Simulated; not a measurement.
An input (Kohn–Sham DFT with the r2SCAN functional, run with PAW and 500 eV plane waves, no spin-orbit coupling):

Input:
```yaml
crystal:
  lattice:
    - [-0.0209989481, 3.3057635372, 3.4056325501]
    - [3.339494131, 0.0299276347, 3.3547059674]
    - [3.2943546599, 3.2096974833, 0.0750671058]
  atoms:
    - { symbol: Cl, position: [0, 0, 0] }
    - { symbol: Rb, position: [0.5, 0.5, 0.5] }
basis: { ecutwfc: 500, ecutrho_ratio: 4, xc_grid: 4, fft_grid_basis: typed }
kpoints: { mp_grid: { grid: [9, 9, 9] } }
hamiltonian:
  xc: r2scan
  dispersion: none
  pseudopotentials: { kind: paw }
scf: { occupations: { method: fermi_dirac, width: 0.05 }, convergence: { dr2_threshold: 0.0000000002 } }
relax: { f_tol: 0.005, max_steps: 50 }
output: { forces: true, stress: true }
checkpoint: { write: state.ck, write_every: 1000 }
```

Problem. Which symmetry and how many k-points will the program report, and about how many plane waves at Γ?

Solution. Space group P-1 (ITA 2) with 2 operations, k-points 365 of 729, and 1841 plane waves at Γ.

The cells carry an imposed strain or load. No phonon test of stability was made. The cell was made from RbCl in the rock salt structure (space group Fm-3m, No. 225) by this change: strain tensor (xx, yy, zz, yz, xz, xy) = (+0.62, −1.94, +1.08, +1.91, +0.37, −1.00) %.
